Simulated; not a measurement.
Start from LiF in the rock salt structure (space group Fm-3m, No. 225; a = 4.0077 Å).

Levels (PAW): PBEsol (420 eV, no spin-orbit coupling); HSE06 (420 eV, without spin-orbit coupling).

Its gap is 9.05 eV with PBEsol and 11.54 eV with HSE06.

Now apply this change: Na replaces 75.0 % of the Li, ordered in a cell of 8 atoms (starting symmetry I4/mmm) and fully relaxed.

With PBEsol the gap becomes 6.54 eV.

Q: If the HSE06 correction stayed the same, what would the HSE06 gap be, and what does the HSE06 run give?

A: A rigid correction of +2.49 eV gives 9.03 eV. The HSE06 run gives 8.87 eV, so the correction itself changes by -0.16 eV.

Single points use the geometry relaxed with PBEsol. These are small ordered cells, not random alloys; other orderings at the same x differ. No phonon test of stability was made.
